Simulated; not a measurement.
**A computed series for HfO2: pressure series**

The reference is HfO2 (space group P4_2/nmc, No. 137).

```
CELL_PARAMETERS angstrom
      3.60443     0.00000     0.00000
      0.00000     3.60443     0.00000
      0.00000     0.00000     5.26427
ATOMIC_POSITIONS crystal
  Hf 0.00000 0.00000 0.00000
  Hf 0.50000 0.50000 0.50000
  O  0.00000 0.50000 0.19324
  O  0.00000 0.50000 0.69324
  O  0.50000 0.00000 0.30676
  O  0.50000 0.00000 0.80676
```

Cell and atoms are relaxed at each pressure.

Level of theory: PBE (PAW, scalar-relativistic without spin-orbit coupling).

| case | electron mass | lattice parameter a |
|---|---|---|
| base | 1.0 mₑ along c, 0.88 mₑ across (at Γ) | 3.604 Å |
| pressure −2 GPa | 1.0 mₑ along c, 0.90 mₑ across (at Γ) | 3.615 Å |
| pressure −1 GPa | 1.0 mₑ along c, 0.90 mₑ across (at Γ) | 3.610 Å |
| pressure 0.3 GPa | 1.0 mₑ along c, 0.88 mₑ across (at Γ) | 3.603 Å |
| pressure 0.7 GPa | 1.0 mₑ along c, 0.88 mₑ across (at Γ) | ___ |
| pressure 1.5 GPa | 0.94 mₑ along c, 0.87 mₑ across (at Γ) | 3.597 Å |
| pressure 3 GPa | 1.0 mₑ along c, 0.85 mₑ across (at Γ) | 3.590 Å |
| pressure 5 GPa | 1.0 mₑ along c, 0.84 mₑ across (at Γ) | 3.581 Å |
| pressure 7.5 GPa | 1.1 mₑ along c, 0.82 mₑ across (at Γ) | 3.569 Å |
| pressure 10 GPa | 1.0 mₑ along c, 0.80 mₑ across (at Γ) | 3.559 Å |

### Question
Some entries are withheld; estimate them.

### Answer

- pressure 0.7 GPa, lattice parameter a: 3.601 Å

Spin-orbit coupling, missing from the scalar runs, can matter with Hf. The levels and masses belong to the bands next to the band gap. Load acts through the strain it causes; cell and atoms are relaxed under it. Effective masses come from finite differences of ±0.01 Å⁻¹. The uneven jumps of the electron mass along c (0.94 to 1.1 mₑ) are numerical scatter, not an effect of pressure. Whether these cells are dynamically stable was not tested. Competing high-pressure phases were not computed. This is not the structure that HfO2 has at room temperature and ambient pressure.
